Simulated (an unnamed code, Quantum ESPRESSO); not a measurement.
A Quantum ESPRESSO input for a self-consistent single point of YMg6Ga (Amm2, 8 atoms in the cell) (DFT, LDA (PW92), plane waves, PseudoDojo standard norm-conserving (LDA) pseudopotentials):

```fortran
&CONTROL
  calculation = 'scf'
  prefix = 'pwscf'
  outdir = './tmp/'
  pseudo_dir = './'
  tprnfor = .true.
  tstress = .true.
/
&SYSTEM
  ibrav = 0
  nat = 8
  ntyp = 3
  ecutwfc = 85
  occupations = 'smearing'
  smearing = 'fd'
  degauss = 0.0073499
/
&ELECTRONS
  conv_thr = 1.0d-10
  mixing_beta = 0.3
/
ATOMIC_SPECIES
Y     88.9058  Y.upf
Mg    24.3050  Mg.upf
Ga    69.7230  Ga.upf
CELL_PARAMETERS {angstrom}
   5.051904000     0.000000000     0.000000000
   0.000000000     3.339351000     5.756427000
   0.000000000    -3.339351000     5.756427000
ATOMIC_POSITIONS {crystal}
Y     0.500000000    0.324950000    0.324950000
Mg    0.500000000    0.837930000    0.324970000
Mg    0.500000000    0.324970000    0.837930000
Mg    0.500000000    0.835790000    0.835790000
Mg    0.000000000    0.677150000    0.161710000
Mg    0.000000000    0.161710000    0.677150000
Mg    0.000000000    0.667450000    0.667450000
Ga    0.000000000    0.170050000    0.170050000
K_POINTS {automatic}
4 3 3  0 0 0
```

Translate this input to the unnamed code.

This is the input that was run; spellings and numerical settings could be chosen otherwise.

Unnamed-code input:
```yaml
crystal:
  lattice:
    - [5.051904, 0.000000, 0.000000]
    - [0.000000, 3.339351, 5.756427]
    - [0.000000, -3.339351, 5.756427]
  atoms:
    - { symbol: Y, position_ang: [2.525952, 0.000000, 3.741102] }
    - { symbol: Mg, position_ang: [2.525952, 1.712953, 6.694149] }
    - { symbol: Mg, position_ang: [2.525952, -1.712953, 6.694149] }
    - { symbol: Mg, position_ang: [2.525952, 0.000000, 9.622328] }
    - { symbol: Mg, position_ang: [0.000000, 1.721235, 4.828836] }
    - { symbol: Mg, position_ang: [0.000000, -1.721235, 4.828836] }
    - { symbol: Mg, position_ang: [0.000000, 0.000000, 7.684254] }
    - { symbol: Ga, position_ang: [0.000000, -0.000000, 1.957761] }
kpoints:
  mp_grid:
    grid: [4, 3, 3]
hamiltonian:
  xc: lda
  pseudopotentials:
    paw: { folder: ./paw }
    kind: paw
scf:
  occupations:
    method: fermi_dirac
    width: 0.1 eV
output:
  forces: true
  eigenvalues: true
  stress: true
```

Basis, cutoffs, solver keys and any potentials are the target program's own. This input uses DFT, LDA (PW92), plane waves, PAW files made with PBE. LDA parametrisations can differ slightly between programs.

The starting cell comes from a database of computed structures (which also holds hypothetical and non-ambient phases and stackings), without a prior relaxation at this level. Its lattice was rescaled by a random factor within 2.5 % of one.
